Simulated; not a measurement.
Base system: VSi2 (space group P6_422, No. 181; a = 4.5666 Å, c = 6.3664 Å). Axes: x lies along a and z along c of the hexagonal cell.

Level of theory: PBE, PAW, 420 eV (no spin-orbit coupling), earlier PAW set.

For the base:

The volume per atom is 12.78 Å³.

Perturbation: compressive biaxial strain of 2.97 % in the plane normal to [001], as in epitaxy on a mismatched substrate; the out-of-plane cell vector and the atoms relax.

Q: Predict the new volume per atom.

A: The volume per atom decreases by 0.61 Å³, from 12.78 Å³ to 12.17 Å³.

Without a gap, meshes like the base's 12×12×8 leave anisotropic stresses uncertain by several tenths of a GPa, and small strain energies with them. Whether these cells are dynamically stable was not tested. Seeded moments were not kept for the base. All final runs are without spin polarisation. An odd electron count without spin: VSi2.
